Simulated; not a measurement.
# SnTe: tensor shear ε_xy = +1.43 %

Start from SnTe in the rock salt structure (space group Fm-3m, No. 225; a = 6.409 Å). Axes: x, y, z lie along the cube axes.

One thing is altered: a pure shear with ε_xy = ε_yx = 0.0143; the atoms relax in the strained cell.

The values are results of PBE, no spin-orbit coupling, not measurements. Γ-centred 13×13×13 mesh, Fermi–Dirac width 0.05 eV.

```csv
quantity,base,changed,shift
space group,Fm-3m (No. 225),Immm (No. 71),–
shortest interatomic distance,3.205 Å,3.205 Å,0.000 Å
energy relative to the base (free energy F),0 meV/atom,+1.4 meV/atom,+1.4 meV/atom
"pressure (mean of the normal stresses, compression positive)",0.0 GPa,0.0 GPa,0.0 GPa
band gap,0.05 eV,zero,–
"stress (xx, yy, zz, yz, xz, xy; compression positive) (rough)",–,"(0.0, 0.0, 0.0, 0.0, 0.0, -0.5) GPa",–
```

Final structure:

```
CELL_PARAMETERS angstrom
      0.04583     3.20463     3.20463
      3.20463     0.04583     3.20463
      3.25046     3.25046     0.00000
ATOMIC_POSITIONS crystal
  Sn 0.00000 0.00000 0.00000
  Te 0.50000 0.50000 0.50000
```

Cost of the whole job for the changed cell (relaxation, final SCF and bands): very roughly 70 core-seconds.

Without a gap, meshes like the base's 13×13×13 leave anisotropic stresses uncertain by several tenths of a GPa, and small strain energies with them. With Te present, leaving out spin-orbit coupling can change the band edges. Stability against distortions was not tested. All final runs are without spin polarisation. A zero or small gap of SnTe can be the functional's error rather than a property of the material.
